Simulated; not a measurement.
A structure of SiC 3C slid on a shuffle plane off equilibrium:

```
CELL_PARAMETERS angstrom
      3.09704     0.00000     0.00000
     -1.54852     2.68211     0.00000
      0.00000     2.23510    15.17233
ATOMIC_POSITIONS crystal
  Si 0.00000 0.00000 0.00000
  C  0.94792 0.89583 0.12500
  Si 0.26389 0.52778 0.16667
  C  0.21181 0.42361 0.29167
  Si 0.52778 0.05555 0.33333
  C  0.47569 0.95139 0.45833
  Si 0.79167 0.58333 0.50000
  C  0.73958 0.47917 0.62500
  Si 0.05556 0.11111 0.66667
  C  0.00347 0.00695 0.79167
  Si 0.31944 0.63889 0.83333
  C  0.68403 0.36806 0.95833
```

Method: PBE (plane waves to 420 eV, PAW). Scalar-relativistic, without spin–orbit coupling. Its k-point mesh 9×9×2, Fermi–Dirac width 0.01 eV.

Q: What forces act on the atoms (eV/Å, in the order given)?

A: 
```json
[
 {"atom": "Si1", "Fx": "0.000", "Fy": "-0.270", "Fz": "0.017"},
 {"atom": "C2", "Fx": "0.000", "Fy": "0.040", "Fz": "0.157"},
 {"atom": "Si3", "Fx": "0.000", "Fy": "-0.009", "Fz": "-0.092"},
 {"atom": "C4", "Fx": "0.000", "Fy": "0.006", "Fz": "0.098"},
 {"atom": "Si5", "Fx": "0.000", "Fy": "0.000", "Fz": "-0.090"},
 {"atom": "C6", "Fx": "0.000", "Fy": "0.003", "Fz": "0.093"},
 {"atom": "Si7", "Fx": "0.000", "Fy": "0.000", "Fz": "-0.102"},
 {"atom": "C8", "Fx": "0.000", "Fy": "-0.011", "Fz": "0.074"},
 {"atom": "Si9", "Fx": "0.000", "Fy": "0.135", "Fz": "-0.192"},
 {"atom": "C10", "Fx": "0.000", "Fy": "0.421", "Fz": "-0.319"},
 {"atom": "Si11", "Fx": "0.000", "Fy": "-0.605", "Fz": "0.455"},
 {"atom": "C12", "Fx": "0.000", "Fy": "0.289", "Fz": "-0.098"}
]
```
